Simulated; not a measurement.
The reference is Cu$_{3}$N (space group Pm-3m, No. 221; a = 3.8269 Å).

Calculations: PBE, PAW, 420 eV (no spin-orbit coupling).

One change was made to it. Results:

```tsv
quantity	base	after
band gap	0.22 eV	zero
shortest interatomic distance	1.913 Å	2.071 Å
density	6.06 g/cm³	4.91 g/cm³
```

**Question.** Which change produced these results?
A. Cu → Ga
B. Cu → Zn
C. N → I

**Answer.** B, Cu → Zn. For comparison, the shortest interatomic distance in the other runs: N → I gives 2.632 Å; Cu → Ga gives 2.189 Å.

No phonon test of stability was made. As relaxed here, Zn3N, Cu3I and Ga3N are hypothetical phases, not in the database extracts checked. The final runs are not spin-polarised. An odd electron count without spin: Zn3N. The zero or small gap of Cu3N may open or grow at a better level of theory.
